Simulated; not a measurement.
Band offset of CdSe/CdTe (001) on CdTe by the potential line-up, from a (001) superlattice of 6 double layers of CdSe and 6 of CdTe (both in the zinc blende type), in-plane lattice that of CdTe; the cell holds Cd12Se6Te6 (CdSe held in this type, which need not be the stable form). Offsets are the edge of CdTe less that of CdSe.

Values marked by level come from PBE (plane waves to 420 eV, PAW); r2SCAN (plane waves to 500 eV, PAW); HSE06 (plane waves to 420 eV, PAW); HSE06 with spin-orbit coupling (plane waves to 420 eV, PAW). Geometries and values that name no level are of the first. Values not marked SOC have no spin–orbit coupling. Its k-point mesh 5×5×1, Fermi–Dirac width 0.01 eV. HSE06 ran on meshes of its own (4×4×1, 4×4×4, 4×4×3); its edges and gaps are taken over the mesh and over extra points off it, mostly where PBE has its edges.

```json
[
 {"quantity (eV)": "valence edge over the bulk's mean potential (HSE06)", "CdSe": "-0.170", "CdTe": "-0.650"},
 {"quantity (eV)": "conduction edge over the same (HSE06)", "CdSe": "0.853", "CdTe": "0.772"}
]
```

In the superlattice the mean electrostatic potential energy in CdTe lies +0.667 eV against that in CdSe (PBE).

Task: Work out the offsets.

Result: Valence: -0.650 − (-0.170) + (+0.667) = +0.19 eV. Conduction: 0.772 − (0.853) + (+0.667) = +0.59 eV.
